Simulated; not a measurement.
SnSe2: response to strain

The parent structure is SnSe2 in the CdI2 type structure (space group P-3m1, No. 164; a = 3.794 Å, c = 5.744 Å; layered, stacked along the Cartesian z axis). Axes: x lies along a and z along c of the hexagonal cell.

Strains are applied to the cell and any free atomic positions relax; under biaxial strain the out-of-plane vector relaxes too.

All numbers come from PBEsol-D3(BJ), no SOC.

Notes on the quantities. pressure: mean of the normal stresses, compression positive.

```tsv
variant	band gap	volume per atom	pressure
base	zero	23.86 Å³	0.0 GPa
biaxial strain −3.00 %, plane normal [001], relaxed out of plane	0.26 eV	23.23 Å³	2.6 GPa
biaxial strain −2.50 %, plane normal [001], relaxed out of plane	0.23 eV	23.36 Å³	2.1 GPa
biaxial strain −2.00 %, plane normal [001], relaxed out of plane	0.20 eV	23.47 Å³	1.6 GPa
biaxial strain −1.50 %, plane normal [001], relaxed out of plane	0.16 eV	23.59 Å³	1.2 GPa
biaxial strain +0.50 %, plane normal [001], relaxed out of plane	zero	23.92 Å³	-0.3 GPa
biaxial strain +1.50 %, plane normal [001], relaxed out of plane	zero	24.04 Å³	-1.0 GPa
biaxial strain +2.00 %, plane normal [001], relaxed out of plane	zero	24.05 Å³	-1.2 GPa
biaxial strain +2.50 %, plane normal [001], relaxed out of plane	zero	24.03 Å³	-1.4 GPa
biaxial strain +3.00 %, plane normal [001], relaxed out of plane	zero	23.99 Å³	-1.5 GPa
```

The mesh was chosen for an insulator and is coarse for the gapless case. Whether these cells are dynamically stable was not tested. All final runs are without spin polarisation. Gaps under 0.05 eV, about the width of the smearing, are given as zero. The zero or small gap of SnSe2 can change with the level of theory.
